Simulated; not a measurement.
ZnSe under load (space group P6_3mc), PBEsol with spin-orbit coupling, rigid bands. Condition of this run: uniaxial stress zz = -1 GPa (compression positive) (the target of the relaxation). Band gap 1.10 eV, N_c = 7.83e17 cm⁻³ and N_v = 1.15e19 cm⁻³ at 300 K, conductivity masses along x (a = (3.97, 0.00, 0.00) Å; b = (-1.98, 3.44, 0.00) Å; c = (0.00, 0.00, 6.60) Å) of 0.107 mₑ (electrons) and 0.516 mₑ (holes). Take k_BT = 0.02585 eV.

Q: What thermal injection velocity √(2k_BT/πm) limits a ballistic channel along the direction named?

A: 1.64e7 cm/s for electrons and 7.49e6 cm/s for holes, a ratio of √(m_h/m_e) = 2.20, for dilute carriers.

Q: Find the intrinsic carrier density and the intrinsic Fermi level.

A: n_i = √(N_c N_v) exp(−E_g/2k_BT) = 3.00e18 × exp(−21.27) = 1.7e9 cm⁻³. The level lies (k_BT/2) ln(N_v/N_c) = 35 meV from mid-gap (positive towards the conduction band). Each 0.1 eV added to the gap lowers n_i by a factor of 6.9.

Rigid bands with the computed gap, which PBEsol puts far too low for ZnSe, so the real intrinsic density is many orders of magnitude smaller; masses take one relaxation time for all states.
